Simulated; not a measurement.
The reference is LiH in the rock salt structure (space group Fm-3m, No. 225; a = 4.0054 Å). Axes: x, y, z lie along the cube axes.

The values are results of r2SCAN (plane waves to 500 eV, PAW, without spin-orbit coupling), not measurements.

It is then changed as follows: uniaxial strain ε_yy = −0.84 %, all other strain components held at zero, atoms relaxed at fixed cell.

**Question.** Predict the stress tensor and what it implies for the stiffness.

**Answer.** Stress of the strained cell less that of the base (GPa, compression positive):
```
   0.11    0.00    0.00
   0.00    0.73    0.00
   0.00    0.00    0.11
```

Then −Δσ_ii/ε with ε = -0.0084 gives relaxed-ion elastic constants: C22 ≈ 87 GPa.

Stability against distortions was not tested.

The program is a quantum-chemistry and plane-wave code.
